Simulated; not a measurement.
# Zone-centre phonon calculation of Ir2C (P-3m1, 3 atoms in the cell) at several settings

```
Ir2C
1.0
    2.94887     0.00000     0.00000
   -1.47443     2.55380     0.00000
    0.00000     0.00000     4.75714
C Ir
1 2
Direct
  0.00000   0.00000   0.00000
  0.33333   0.66667   0.25200
  0.66667   0.33333   0.74800
```

Base: the program with PBE. Its settings: basis.ecutwfc = 30.9 Ry; kpoints.mp_grid.grid = 9 9 5; hamiltonian.xc = pbe; hamiltonian.pseudopotentials = {kind: paw} (the program's default PAW files); scf.occupations.method = cold; scf.occupations.width = 0.0073 Ry. Starting volume 11.94 Å³ per atom.

Each line gives the change from the base single point and the result:

- kpoints.mp_grid.grid: 9 9 5 → 5 5 3; phonons.method: default → dfpt: zone-centre frequencies (cm⁻¹; negative means imaginary) -61, -61, 0, 0, 0, 185, 285, 285, 540.
- phonons.method: default → dfpt: zone-centre frequencies (cm⁻¹; negative means imaginary) 0, 0, 0, 50, 50, 190, 347, 347, 476.

The starting cell was generated: these elements placed on a structure prototype, without a prior relaxation; it need not be a known phase or ordering of this composition. Spin polarisation is off. In the base run, with a pressure of about 10 GPa the cell is away from its equilibrium volume at this level. In the base run, forces exceed 1 eV/Å.

The frequencies belong to this unrelaxed cell, which is metallic at this level. The two phonon runs differ only in their k-mesh: the imaginary pair at 5 5 3 is gone at 9 9 5, so it is no sign of an instability. Other modes also shift by tens of cm⁻¹, and no denser mesh was run to show that 9 9 5 is converged.

Keys are those of the program.
